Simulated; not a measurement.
Starting geometry of a relaxation of a model of amorphous Ti₂₀O₃₇N₂, as a machine-learned potential (CHGNet) left it. It is a model cell: composition and starting density were chosen by hand, and all elements were melted together.

```
CELL_PARAMETERS angstrom
      8.96344     0.00000     0.00000
      0.00000     8.96344     0.00000
      0.00000     0.00000     8.96344
ATOMIC_POSITIONS crystal
  Ti 0.83289 0.27646 0.05029
  Ti 0.99185 0.25702 0.41721
  Ti 0.36563 0.33487 0.60168
  Ti 0.30740 0.57830 0.35045
  Ti 0.82072 0.56560 0.86962
  Ti 0.14454 0.67124 0.69452
  Ti 0.44638 0.57366 0.90543
  Ti 0.48780 0.88735 0.37903
  Ti 0.84879 0.88142 0.09622
  Ti 0.12885 0.47286 0.00882
  Ti 0.13261 0.07736 0.63662
  Ti 0.44876 0.21779 0.10247
  Ti 0.60910 0.27734 0.38426
  Ti 0.05432 0.83514 0.37075
  Ti 0.75847 0.18750 0.69091
  Ti 0.11751 0.09882 0.07508
  Ti 0.83141 0.61021 0.47118
  Ti 0.67048 0.64828 0.20921
  Ti 0.62378 0.82154 0.67451
  Ti 0.37568 0.96903 0.82381
  O  0.03533 0.02047 0.45348
  O  0.27302 0.15377 0.18960
  O  0.18976 0.87957 0.69841
  O  0.97764 0.24180 0.21896
  O  0.44958 0.46319 0.74426
  O  0.45812 0.92640 0.57862
  O  0.96638 0.16583 0.70144
  O  0.25247 0.55569 0.56428
  O  0.38051 0.40063 0.03379
  O  0.69020 0.48918 0.35556
  O  0.41873 0.39161 0.39606
  O  0.65304 0.78292 0.46098
  O  0.23921 0.62706 0.90410
  O  0.01293 0.53746 0.79443
  O  0.65751 0.27400 0.15764
  O  0.31091 0.15780 0.71944
  O  0.10583 0.27912 0.95959
  O  0.26030 0.79813 0.37786
  O  0.95527 0.44870 0.47232
  O  0.71848 0.99568 0.72923
  O  0.73639 0.62770 0.68372
  O  0.18419 0.25023 0.50541
  O  0.56223 0.25118 0.59115
  O  0.48860 0.09593 0.94963
  O  0.46862 0.67811 0.26403
  O  0.52103 0.08989 0.32082
  O  0.79122 0.20183 0.46993
  O  0.63912 0.57522 0.01365
  O  0.91619 0.47673 0.05335
  O  0.04162 0.92050 0.17875
  O  0.99450 0.73234 0.55568
  O  0.17522 0.53116 0.21175
  O  0.22041 0.97383 0.95510
  O  0.76211 0.33018 0.85080
  O  0.86243 0.75909 0.93881
  O  0.87727 0.07602 0.01157
  O  0.65812 0.86282 0.17160
  N  0.48537 0.78251 0.82895
  N  0.87633 0.71586 0.28603
```

Method: PBE, scalar-relativistic without spin-orbit coupling (plane waves to 420 eV, PAW). Sampling: the zone centre alone; Fermi-Dirac width 0.02 eV; no spin polarisation. The cell is held.

Cut-offs for bonds: Ti-Ti 3.12 Å, Ti-O 2.42 Å, Ti-N 2.54 Å, O-O 1.58 Å, O-N 1.64 Å, N-N 1.70 Å. Two cations that share two anions don't count as bonded, nor two that share one unless they lie closer than Ti-Ti 3.04 Å.

Problem. What does the relaxation do?

Solution. The energy falls by 7 meV/atom in 21 steps, and the largest force component goes from 0.49 to 0.026 eV/Å. Self-consistency was reached. Stress components of up to 4.2 GPa stay. Mean coordination at one set of cut-offs (metal atoms count anions alone where O, N, F or Cl are present): Ti 5.40 to 5.25, O 2.73 to 2.65, N 3.50 to 3.50.

Problem. Which 6 atoms move most, and how (Å, apart from the cell's own change and a common shift)?

Solution. 
```
atom     dx     dy     dz
----  -----  -----  -----
O45   -0.17  -0.38  -0.49
O32   -0.56  -0.07  -0.16
Ti8   -0.31   0.28   0.19
O26   -0.09   0.32   0.12
O57   -0.05  -0.06  -0.22
O51    0.16  -0.12  -0.06
```
